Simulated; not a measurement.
For fluorite CoSi₂, rVV10 (plane waves, PAW) gives:

```
Quantity                    Result
------------------  --------------
lattice constant a         5.384 Å
formation enthalpy  -0.353 eV/atom
```

Q: What does HSE06 (plane waves, PAW) give for the same quantities?

A: 
- lattice constant a: 5.296 Å (drops by 1.6 %)
- formation enthalpy: -0.359 eV/atom (moves by -0.006 eV/atom)

For comparison: lattice constant a 5.365 Å (measured, room temperature, not corrected to a static lattice; as tabulated in Hegde and Bowen (2014), arXiv:1405.1317); formation enthalpy -0.362 eV/atom (measured, 298 K, copied from a table, unchecked, not corrected to a static lattice; as tabulated in Wang et al. (2021), doi:10.1038/s41598-021-94550-5).

Changes are worked out from the printed values.

CoSi₂ is at each level's own relaxed cell (rVV10 13.01, HSE06 12.38 Å³/atom). Formation enthalpies are taken against hcp Co and diamond Si. With HSE06 the hcp Co was run at a fixed cell, not relaxed, so the small difference between the two formation enthalpies shouldn't be read as an effect of the functional alone.

The crystal itself was run without spin with rVV10, HSE06; a magnetic state was not tried in these runs.

Caveats: exact exchange on metals is sensitive to the k mesh and can open a false gap (HSE06). The program's density-functional and Hartree–Fock values are scalar-relativistic unless marked +SOC, with PAW data made under PBE.
